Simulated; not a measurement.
## The (101) surface of TaP in its 1x1 cell (cut with top plane P, bottom plane P), outermost plane spacing 0.53 Å in the ideal cut

Method: PBE (plane waves to 420 eV, PAW).

Set-up: 16 atoms, P8Ta8, 12.0 Å thick at the start; mesh 12x7x1; 0.1 eV smearing; dipole correction on; all atoms relaxed; held to the part of the start's symmetry that mesh and held atoms allow; no spin, no spin-orbit, no U.

```json
{
 "surface energy (mean of two unlike faces)": "2.58 J/m²",
 "surface energy before relaxation (mean of two unlike faces)": "2.71 J/m²",
 "work_function_of_the_top_face": "4.59 eV",
 "energy_released_by_relaxation": "0.32 eV",
 "cost": "very roughly 13 core-minutes"
}
```
